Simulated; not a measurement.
Start from LiNbO₃ (space group R3c, No. 161).

```
CELL_PARAMETERS angstrom
      2.56733     1.48225     4.60804
     -2.56733     1.48225     4.60804
      0.00000    -2.96450     4.60804
ATOMIC_POSITIONS crystal
  Li 0.28078 0.28078 0.28078
  Li 0.78078 0.78078 0.78078
  Nb 0.99839 0.99839 0.99839
  Nb 0.49839 0.49839 0.49839
  O  0.10932 0.35998 0.71863
  O  0.71863 0.10932 0.35998
  O  0.35998 0.71863 0.10932
  O  0.21863 0.85998 0.60932
  O  0.85998 0.60932 0.21863
  O  0.60932 0.21863 0.85998
```

Cartesian axes are those of the cell as printed.

Computed with PBEsol (PAW, no spin-orbit coupling).

Strains are applied to the cell and any free atomic positions relax.

One change was made to it. Results:

| quantity | base | after |
|---|---|---|
| largest internal atomic displacement | – | 0.025 Å |
| energy relative to the base (free energy F) | 0 meV/atom | +1.4 meV/atom |

Q: Which of these changes matches the shifts?
A. uniaxial strain ε_xx = +2.25 %
B. uniaxial strain ε_xx = +3.00 %
C. uniaxial strain ε_xx = +1.50 %

A: C, uniaxial strain ε_xx = +1.50 %. For comparison, the energy relative to the base in the other runs: uniaxial strain ε_xx = +3.00 % gives +5.5 meV/atom; uniaxial strain ε_xx = +2.25 % gives +3.2 meV/atom.

No phonon test of stability was made.
